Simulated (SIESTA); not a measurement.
Worked example: self-consistent single point of a (110) slab of CaCl2 (cut from a parent of space group no. 58; 12 atoms in the cell) in SIESTA.

Computed with SIESTA with GGA PBEsol, numerical atomic orbitals DZP, PseudoDojo PBEsol standard norm-conserving potentials (rewritten from UPF to PSML).

The change in words: vacuum of 5 angstrom (first run: 14 Å). Reference geometry:
```
CELL_PARAMETERS angstrom
      4.19133     0.00000     0.00000
      0.00000     9.06249     0.00000
      0.00000     0.00000    22.09451
ATOMIC_POSITIONS crystal
  Ca 0.50000 0.28019 0.39749
  Ca 0.00000 0.78019 0.39749
  Cl 0.50000 0.58398 0.40626
  Cl 0.50000 0.97640 0.38872
  Cl 0.00000 0.26355 0.47815
  Cl 0.00000 0.29682 0.31682
  Ca 0.50000 0.79226 0.60251
  Ca 0.00000 0.29226 0.60251
  Cl 0.50000 0.09606 0.61128
  Cl 0.50000 0.48847 0.59374
  Cl 0.00000 0.77563 0.68318
  Cl 0.00000 0.80890 0.52185
```

Reference input (self-consistent single point, DFT, GGA PBEsol, numerical atomic orbitals DZP, PseudoDojo PBEsol standard norm-conserving potentials (rewritten from UPF to PSML)): XC.functional = GGA; XC.authors = PBEsol; potentials = PseudoDojo PBEsol standard; PAO.BasisSize = DZP; PAO.EnergyShift = 0.01 Ry; MeshCutoff = 350 Ry; kgrid.MonkhorstPack = 4 2 1; OccupationFunction = FD; ElectronicTemperature = 0.05 eV; MaxSCFIterations = 150; SCF.Mixer.Method = Pulay; SCF.Mixer.Weight = 0.2. This run's input differs from it in these lines:

```diff
@@ -14,3 +14,3 @@
      0.000000000    2.162201175    0.000000000
-     0.000000000    0.000000000    5.271483774
+     0.000000000    0.000000000    3.124190053
 %endblock LatticeVectors
@@ -18,14 +18,14 @@
 %block AtomicCoordinatesAndAtomicSpecies
-     2.095663000    2.539200948    8.782301398  1
-     0.000000000    7.070445948    8.782301398  1
-     2.095663000    5.292312910    8.976114414  2
-     2.095663000    8.848588049    8.588620950  2
-     0.000000000    2.388464552   10.564598995  2
-     0.000000000    2.689946407    7.000003802  2
-     2.095663000    7.179884577   13.312205602  1
-     0.000000000    2.648639577   13.312205602  1
-     2.095663000    0.870497477   13.505996522  2
-     2.095663000    4.426772615   13.118503059  2
-     0.000000000    7.029139119   15.094503198  2
-     0.000000000    7.330630036   11.529908005  2
+     2.095663000    2.539200948    4.282294008  1
+     0.000000000    7.070445948    4.282294008  1
+     2.095663000    5.292312910    4.476105688  2
+     2.095663000    8.848588049    4.088613273  2
+     0.000000000    2.388464552    6.064599361  2
+     0.000000000    2.689946407    2.500001749  2
+     2.095663000    7.179884577    8.812204992  1
+     0.000000000    2.648639577    8.812204992  1
+     2.095663000    0.870497477    9.005990483  2
+     2.095663000    4.426772615    8.618498068  2
+     0.000000000    7.029139119   10.594497251  2
+     0.000000000    7.330630036    7.029899639  2
 %endblock AtomicCoordinatesAndAtomicSpecies
```

The program printed (abridged):

```
        iscf     Eharris(eV)        E_KS(eV)     FreeEng(eV)     dDmax    Ef(eV) dHmax(eV)
   scf:    1    -7789.188305    -7780.075975    -7780.075975  1.765235 -5.137718  4.596328
   scf:    2    -7781.220430    -7780.679119    -7780.679119  0.078217 -5.618929  3.272444
   scf:    3    -7781.328223    -7781.104342    -7781.104342  0.128128 -3.438838  0.680994
   scf:    4    -7781.137217    -7781.125950    -7781.125950  0.038047 -3.682702  0.261916
   scf:    5    -7781.128976    -7781.127807    -7781.127807  0.004798 -3.754688  0.072168
   scf:    6    -7781.128681    -7781.128342    -7781.128342  0.003876 -3.783458  0.010028
   scf:    7    -7781.128381    -7781.128363    -7781.128363  0.000875 -3.781028  0.004693
   scf:    8    -7781.128374    -7781.128370    -7781.128370  0.000681 -3.782403  0.003088
   scf:    9    -7781.128370    -7781.128370    -7781.128370  0.000139 -3.780805  0.000482
   scf:   10    -7781.128370    -7781.128370    -7781.128370  0.000042 -3.780833  0.000252
SCF Convergence by DM+H criterion
max |DM_out - DM_in|         :     0.0000415021
max |H_out - H_in|      (eV) :     0.0002524994
SCF cycle converged after 10 iterations

Using DM_out to compute the final energy and forces

siesta: E_KS(eV) =            -7781.1284

siesta: E_KS - E_eggbox =     -7781.1284

siesta: Atomic forces (eV/Ang):
     1    0.000000    0.065931   -0.643790
     2   -0.000000   -0.007086    0.511810
     3    0.000000    0.339315   -0.077000
     4    0.000000   -0.388629   -0.154290
     5   -0.000000   -0.055434    0.294398
     6   -0.000000    0.009824    0.467291
     7    0.000000   -0.065626    0.643659
     8   -0.000000    0.007042   -0.511799
     9    0.000000    0.390257    0.154236
    10    0.000000   -0.338914    0.076864
    11   -0.000000   -0.009787   -0.467205
   [... lines left out ...]
siesta: FreeEng =     -7781.128370
   [... lines left out ...]
siesta:     0.004740    0.000000   -0.000000
siesta:     0.000000    0.004596   -0.000505
siesta:    -0.000000   -0.000505    0.005686

siesta: Cell volume =        497.379485 Ang**3

siesta: Pressure (static):
siesta:                Solid            Molecule  Units
siesta:          -0.00005454         -0.00001577  Ry/Bohr**3
siesta:          -0.00500726         -0.00144836  eV/Ang**3
siesta:          -8.02251663         -2.32052929  kBar
```

The run converged in 10 iterations. Against the reference run the free energy falls by 3.8 meV/atom, the largest force goes from 0.671 to 0.647 eV/Å and the gap on the mesh goes from 3.863 to 3.947 eV.

The starting cell comes from a database of computed structures (which also holds hypothetical and non-ambient phases and stackings), without a prior relaxation at this level. The slab is cut from that crystal, and its faces are unrelaxed. Its lattice was rescaled by up to half a per cent. Spin polarisation is off, though cut faces can carry moments; a gap of a slab can lie between surface states. Values carry the incompleteness of an atom-centred basis. The basis of the alkali or alkaline-earth atoms may lack their empty d shell, which can raise the gap.

Cost on one core of a shared machine: roughly 40 s.
